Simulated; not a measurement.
Take C in the diamond structure (space group Fd-3m, No. 227; a = 3.554 Å) as the base.

The change: a fraction x = 0.333 of the C sites is given to Si, ordered in a cell of 6 atoms (starting symmetry P-3m1) and fully relaxed.

The other end (x = 1) is Si in the diamond structure (space group Fd-3m, No. 227): 20.05 Å³/atom, gap 0.47 eV.

Levels (PAW): PBEsol (420 eV, no SOC); r2SCAN (500 eV, scalar-relativistic without spin-orbit coupling).

The geometry is relaxed with PBEsol.

| Property | Result |
|---|---|
| PBEsol band gap | 1.26 eV |
| PBEsol gap character | indirect, Γ → M |
| PBEsol width of the top valence band | 4.83 eV |
| PBEsol smallest direct gap | 2.01 eV |

Q: Predict the band gap, gap character, width of the top valence band and smallest direct gap from r2SCAN.

A: The band gap goes up by 0.398 eV (1.26 eV → 1.65 eV); the gap character (in this cell's own zone, which can be folded) becomes indirect, Γ → k = (0, 0.308, -0.400) in the run's primitive reciprocal basis, the lowest point found on a 13 × 13 × 5 mesh, so the true minimum may lie near it and slightly lower (PBEsol: indirect, Γ → M); the width of the top valence band grows by 0.15 eV (4.83 eV → 4.98 eV); the smallest direct gap goes up by 0.11 eV to 2.12 eV.

Single points use the geometry relaxed with PBEsol. These are small ordered cells, not random alloys; other orderings at the same x differ. Stability against distortions was not tested. k-point labels follow each cell's own Brillouin zone.
